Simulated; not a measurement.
MgCd2P2 (model structure, started from the CaAl2Si2 type, P-3m1, No. 164, 5 atoms in the cell) was calculated with HSE06 (plane waves, PAW).

Settings: plane-wave cutoff 460 eV, 9×9×4 k mesh (along the axes of the cell as run), Fermi–Dirac smearing 0.05 eV, scalar-relativistic PAW data made under PBE.

Cell (relaxed with PBEsol):

```cif
data_Cd2MgP2
_chemical_formula_sum 'Mg1 Cd2 P2'
_space_group_name_H-M_alt 'P-3m1'
_space_group_IT_number 164
_space_group_name_Hall '-P 3 2"'
_cell_length_a 4.15188
_cell_length_b 4.15188
_cell_length_c 6.71901
_cell_angle_alpha 90.000
_cell_angle_beta 90.000
_cell_angle_gamma 120.000
loop_
_atom_site_label
_atom_site_type_symbol
_atom_site_symmetry_multiplicity
_atom_site_Wyckoff_symbol
_atom_site_fract_x
_atom_site_fract_y
_atom_site_fract_z
_atom_site_occupancy
Mg1 Mg 1 a 0.00000 0.00000 0.00000 1
Cd1 Cd 2 d 0.66667 0.33333 0.36491 1
P1 P 2 d 0.33333 0.66667 0.21759 1
```

Problem. What does this level give for the band gap?

Solution. 
- band gap = 1.08 eV (on the SCF k mesh)

Note: PBE has no gap here, and a hybrid on a coarse mesh can open a false one; the relaxation could raise the start's symmetry but not lower it, so the cell can be a saddle point; cell and atoms aren't relaxed at this level (largest force component 0.09 eV/Å, pressure 1.8 GPa).

Spin–orbit coupling is not included.

The computed numbers hold no vibrational or temperature effects.

Computing time: roughly 8 core-minutes.

A model structure was made by putting elements into a prototype or built by hand; it is no filed structure, need not be a known phase, and can be a saddle point held by its symmetry.

The program is a code for electronic structure.
